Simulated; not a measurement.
The parent structure is Ca(OH)₂ (space group P-3m1, No. 164; a = 3.561 Å, c = 4.768 Å; layered).

One thing is altered: a hydrostatic pressure of 75 GPa.

Levels (PAW): PBEsol (420 eV, no spin-orbit coupling); HSE06 (420 eV, scalar-relativistic without spin-orbit coupling).

The geometry is relaxed with PBEsol.

| Quantity | Result |
|---|---|
| PBEsol lowest conduction level above the VBM at special points | M 4.04 eV; A 6.26 eV; L 6.61 eV; Γ 6.76 eV |

With HSE06 at the same geometry, the lowest conduction level above the VBM at special points changes from M 4.04 eV; A 6.26 eV; L 6.61 eV; Γ 6.76 eV to M 6.07 eV; A 8.43 eV; L 8.82 eV; Γ 8.85 eV.

Single points use the geometry relaxed with PBEsol. HSE06 gaps are upper bounds (no full band path). The levels and masses belong to the bands next to the band gap. Load acts through the strain it causes; cell and atoms are relaxed under it. No phonon test of stability was made. No other phases were tried under pressure. No dispersion term is included in the PBEsol runs.
